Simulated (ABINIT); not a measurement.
ABINIT run on fcc Ir with every second site empty (1 atom in the cell): self-consistent single point.

Method of the run: PBE, PAW (JTH v2.0 PBE PAW) (plane waves; ABINIT 10.0.3).

The change in words: 2 x 1 x 1 supercell, one Ir atom taken out, nothing relaxed; ngkpt: 11 11 11 → 6 11 11. Reference geometry:
```
CELL_PARAMETERS angstrom
      0.00000     1.91040     1.91040
      1.91040     0.00000     1.91040
      1.91040     1.91040     0.00000
ATOMIC_POSITIONS crystal
  Ir 0.00000 0.00000 0.00000
```

Reference input (self-consistent single point, DFT, PBE, plane waves, PAW (JTH v2.0 PBE PAW)): pseudos = [Ir.GGA_PBE-JTH.xml]; ecut = 20 Ha; pawecutdg = 40 Ha; pawxcdev = 0; occopt = 7; tsmear = 0.1 eV; ngkpt = 11 11 11; nshiftk = 1; shiftk = 0 0 0; potentials = JTH v2.0 PBE PAW; nband = 13; kptopt = 1. This run's input differs from it in these lines:

```diff
@@ -3,6 +3,6 @@
 pseudos "Ir.GGA_PBE-JTH.xml"
-acell 2.7017135896 2.7017135896 2.7017135896 Angstrom
+acell 5.4034271791 2.7017135896 2.7017135896 Angstrom
 rprim
-        -0.0000000000    0.7071067812    0.7071067812
-         0.7071067812    0.0000000000    0.7071067812
+         0.0000000000    0.7071067812    0.7071067812
+         0.7071067812   -0.0000000000    0.7071067812
          0.7071067812    0.7071067812   -0.0000000000
@@ -12,3 +12,3 @@
 typat 1
-xred    0.0000000000    0.0000000000    0.0000000000
+xred    0.5000000000    0.0000000000    0.0000000000
 ecut 20
@@ -20,5 +20,6 @@
 kptopt 1
-ngkpt 11 11 11
+ngkpt 6 11 11
 nshiftk 1
 shiftk 0 0 0
+chksymbreak 0
 nstep 50
```

Output (repeated stretches shortened):

```
--- !BeginCycle
solver: {iscf: 17, nstep: 50, nline: 4, wfoptalg: 10, }
tolerances: {tolvrs: 1.00E-12, }
...

     iter   Etot(hartree)      deltaE(h)  residm     nres2
 ETOT  1  -76.131042876252    -7.613E+01 3.869E+01 6.970E+00
 ETOT  2  -76.977144134955    -8.461E-01 1.968E-01 6.731E-01
 ETOT  3  -76.977130162478     1.397E-05 5.531E-02 1.099E-01
 ETOT  4  -76.977127769326     2.393E-06 1.255E-02 6.482E-03
 ETOT  5  -76.977117990492     9.779E-06 2.696E-03 1.891E-03
   [... 5 lines left out ...]
 ETOT 11  -76.977125945711    -1.614E-10 4.038E-05 1.642E-09
 ETOT 12  -76.977125945706     4.988E-12 1.436E-05 1.204E-10
 ETOT 13  -76.977125945705     9.948E-14 2.960E-05 3.441E-12
 ETOT 14  -76.977125945706    -1.137E-13 1.004E-05 3.464E-13
 At SCF step   14       nres2   =  3.46E-13 < tolvrs=  1.00E-12 =>converged.

 Cartesian components of stress tensor (hartree/bohr^3)
  sigma(1 1)=  5.73825031E-04  sigma(3 2)= -2.45571229E-04
  sigma(2 2)=  5.73825032E-04  sigma(3 1)=  2.45571229E-04
  sigma(3 3)=  5.73825032E-04  sigma(2 1)=  2.45571229E-04

 ----iterations are completed or convergence reached----

 reduced coordinates (array xred) for    1 atoms
       0.500000000000      0.000000000000      0.000000000000
 cartesian forces (eV/Angstrom) at end:
    1     -0.00000000000000    -0.00000000000000    -0.00000000000000
 frms,max,avg= 0.0000000E+00 0.0000000E+00   0.000E+00  0.000E+00  0.000E+00 e/A
 length scales= 10.210997547490  5.105498773839  5.105498773839 bohr
              =  5.403427179100  2.701713589600  2.701713589600 angstroms
   [... lines left out ...]
 Fermi (or HOMO) energy (hartree) =   0.15443   Average Vxc (hartree)=  -0.33977
 Fermi (or HOMO) energy (eV) =   4.20228   Average Vxc (eV)=  -9.24553
   [... lines left out ...]
'-kT*entropy'       : -7.86503875997737E-04
total_energy        : -7.69771260130369E+01
total_energy_eV     : -2.09465412438034E+03
...

-Cartesian components of stress tensor (GPa)         [Pressure= -1.6883E+01 GPa]
- sigma(1 1)=  1.68825124E+01  sigma(3 2)= -7.22495377E+00
- sigma(2 2)=  1.68825125E+01  sigma(3 1)=  7.22495378E+00
- sigma(3 3)=  1.68825125E+01  sigma(2 1)=  7.22495378E+00

 Calculation completed.
```

The run converged in 14 iterations. Against the reference run the free energy rises by 1.88 eV/atom. In so small a cell, taking out one atom removes every second close-packed plane, so this is the cost of a stack of separated Ir layers, not the formation energy of an isolated vacancy.

The starting cell has typed, rounded lattice constants, without a prior relaxation at this level. Its lattice was rescaled by up to half a per cent. Spin polarisation is off.

Cost on one core of a shared machine: roughly 4 min.
